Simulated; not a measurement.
## Worked sum: formation energy of V_Sc in Sc (hcp, P6₃/mmc)

This concerns the formation energy of V_Sc in Sc (hcp, P6₃/mmc). Reaction: 35 Sc (hcp) → cell A.

A: a supercell of 36 sites of Sc (hcp, P6₃/mmc) with one empty Sc site amid 12 Sc; spin state with PBE: run without spin.

The program with PAW potentials; structures come from PBE relaxations, nuclei static, no net charge. The program runs with its PAW set soft_1. Other levels take these structures. The lattices are those relaxed with PBE, so at other levels the solids can be strained, which adds to the spread. Larger cells are relaxed from a start prepared with the learned potential CHGNet, on a coarser mesh till forces fall under 0.03 eV/Å, which some starts already meet. A dispersion term (D3(BJ), or D4 for r2SCAN) was computed beside these levels and is taken off wherever the name lacks it. Space groups of crystals are read within 0.01 Å. Mesh and cell size may move defect energies by 0.1 eV or more. Cell A has symmetry P-6m2 within 0.02 Å and got no random move, so less symmetric positions, which may lie lower, weren't tried.

Total energies of the cells in eV, at zero smearing width. They compare only within one column; the weights balance every element.

```tsv
cell	atoms	weight	PBE	LDA
A: Sc:V_Sc	35	+1	-74751.51084	-73112.08392
Sc (hcp)	36	−35/36	-76889.24536	-75203.24387
```

PBE: (-74751.51084) − 35/36 × (-76889.24536) = 1.922 eV.

LDA: (-73112.08392) − 35/36 × (-75203.24387) = 2.181 eV.

What follows from the PBE value: With the reservoirs of the reaction as written, and without entropy terms or charged states, the share of sites that hold the defect in equilibrium is exp(−1.92 eV/k_BT) = 2.1×10^-10 at 1000 K.
